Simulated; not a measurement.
Functionals compared on the (110) surface of TiAl3 in its 1x1 cell (cut with top plane 2 Al, bottom plane 2 Al), outermost plane spacing 1.36 Å in the ideal cut (one of several cuts of this face), with 2 Al a cell over the bulk's ratio, in the program (plane waves, PAW). The structure was relaxed with PBE; the other rows are single points on it. Cutoff 420 eV (500 eV for r2SCAN).

Slab: 18 atoms, Al14Ti4, 10.9 Å thick at the start; k 8x8x1, smearing 0.1 eV, dipole-corrected; all atoms relaxed; held to the start's symmetry, so lower structures may exist; no spin, no spin-orbit, no U. These notes are the PBE run's.

| functional | work function of the top face (eV) | rough cost of the single point |
|---|---|---|
| PBE | 4.15 | – |
| LDA | ___ | around 40 core-seconds (rough) |
| PBEsol | 4.20 | around 40 core-seconds (rough) |
| RPBE | 4.07 | very roughly 40 core-seconds |
| r2SCAN | 4.21 | very roughly 80 core-seconds |

Question: What belongs in the gaps?

Answer: 
- LDA, work function of the top face (eV): 4.31

The program is a first-principles code.
